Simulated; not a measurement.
# A computed series for AlAs: response to strain

The reference is AlAs in the zinc blende structure (space group F-43m, No. 216; a = 5.7281 Å). Axes: x, y, z lie along the cube axes.

Strains are applied to the cell and any free atomic positions relax; under stress the whole cell relaxes.

Levels (PAW, earlier PAW set): PBE (420 eV, no spin-orbit coupling); PBEsol (420 eV, no SOC).

The base cell above is that of PBE; each level relaxes its own structures.

| case | shift of the gap caused by the change, PBE | shift of the gap caused by the change, PBEsol |
|---|---|---|
| uniaxial strain ε_xx = −2.15 % | -0.17 eV | -0.17 eV |
| tensor shear ε_yz = +2.10 % | -0.27 eV | -0.28 eV |
| uniaxial stress, 0.5 GPa compression along z | -0.06 eV | -0.06 eV |
| strain tensor (xx, yy, zz, yz, xz, xy) = (−0.01, +1.53, −0.81, +0.09, −1.30, +1.26) % | -0.23 eV | -0.24 eV |
| uniaxial stress, 2 GPa compression along x | -0.26 eV | -0.27 eV |

The two levels differ by at most about 0.02 eV. They put the cases in the same order.

Beyond what the load breaks, stability against distortions was not tested.
